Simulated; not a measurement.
A (0001) superlattice of 7 layers of ZnSe and 11 of CdSe (both in the wurtzite type), in-plane lattice that of CdSe; the cell holds Zn7Se18Cd11 (ZnSe held in this type, which need not be the stable form). The layers are 22.3 Å (ZnSe) and 39.4 Å (CdSe) thick, and the averaged potential energy of an electron has a slope of -2.0 MV/cm × e in ZnSe.

Level of theory: PBE (plane waves to 420 eV, PAW). Scalar-relativistic, without spin–orbit coupling. Its k-point mesh 6×6×1, Fermi–Dirac width 0.01 eV.

**Question.** What slope does periodicity ask of CdSe, and what drop builds up across ZnSe?

**Answer.** The potential must return over a period, so the slope in CdSe is −(-2.0) × 22.3 / 39.4 = +1.1 MV/cm × e if the steps at the two interfaces cancel; the supercell shows +1.2. The drop across ZnSe is 0.45 eV.
